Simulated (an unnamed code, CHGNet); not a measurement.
For quartz-high SiO2 (high-temperature phase), the machine-learned potential CHGNet 0.3.0 (trained on PBE and PBE+U data) gives:

| Item | Value |
|---|---|
| lattice parameter a | 5.123 Å |
| c axis length | 5.567 Å |

**Question.** What does r²SCAN+rVV10 in the unnamed code (PAW) give for the same quantities?

**Answer.** 
- lattice constant a: 5.050 Å (shrinks by 1.4 %)
- lattice parameter c: 5.535 Å (decreases by 0.6 %)

Changes are worked out from the printed values.

Unless a cell is named, each level is at its own relaxed cell (CHGNet 0.3.0 14.06, r²SCAN+rVV10 13.58 Å³/atom).

Caveats: symmetry holds this phase in the static calculations at both levels, where it need not be a minimum. The unnamed code's density-functional and Hartree–Fock values are scalar-relativistic unless marked +SOC, with PAW data made under PBE.

The unnamed code is an electronic-structure program.
